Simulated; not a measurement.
The parent structure is Li2Se in the anti-fluorite structure (space group Fm-3m, No. 225; a = 6.0063 Å). Axes: x, y, z lie along the cube axes.

Method: PBE, PAW, 420 eV (scalar-relativistic without spin-orbit coupling).

Before the change:

- Smallest direct gap: 3.38 eV
- Valence-band top at Γ: 0.00, 0.00, 0.00 eV

Modification: compressive biaxial strain of 1.50 % in the plane normal to [001], as in epitaxy on a mismatched substrate; the out-of-plane cell vector and the atoms relax.

Problem. What happens to the smallest direct gap, out-of-plane strain and valence-band top at Γ?

Solution. The smallest direct gap rises by 0.066 eV (3.38 eV → 3.44 eV); the out-of-plane strain comes out as +0.79 %; the valence-band top at Γ (three highest levels, from the VBM) changes from 0.00, 0.00, 0.00 eV to 0.00, 0.00, -0.08 eV.

Whether these cells are dynamically stable was not tested.
